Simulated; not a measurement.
# SnSe2: isotropic strain +3.00 %

Take SnSe2 in the CdI2 type structure (space group P-3m1, No. 164; a = 3.794 Å, c = 5.744 Å; layered, stacked along the Cartesian z axis) as the base.

One thing is altered: an isotropic linear strain of +3.00 %; the atoms relax in the strained cell.

Calculations: PBEsol-D3(BJ) (PAW, no spin-orbit coupling). Γ-centred 10×10×6 mesh, Fermi–Dirac width 0.05 eV.

The volume per atom goes up by 2.213 Å³ (23.86 Å³ → 26.08 Å³) and the space group is still P-3m1 (No. 164). The shortest interatomic distance increases by 0.038 Å, from 2.704 Å to 2.742 Å and the energy goes up by 27 meV/atom. The band gap changes from zero to 0.20 eV and the gap character changes from absent to indirect, K–Γ (79 % along) → k = (0, 0.400, 1/3) in the run's primitive reciprocal basis. The smallest direct gap falls by 0.34 eV (0.68 eV → 0.34 eV) and the largest internal atomic displacement is 0.075 Å.

Whether these cells are dynamically stable was not tested. The final runs are not spin-polarised. Gaps under 0.05 eV, about the width of the smearing, are given as zero. Real SnSe2 is a semiconductor: the zero gap of the base is an error of this level of theory, which also makes the layer spacing c too short.
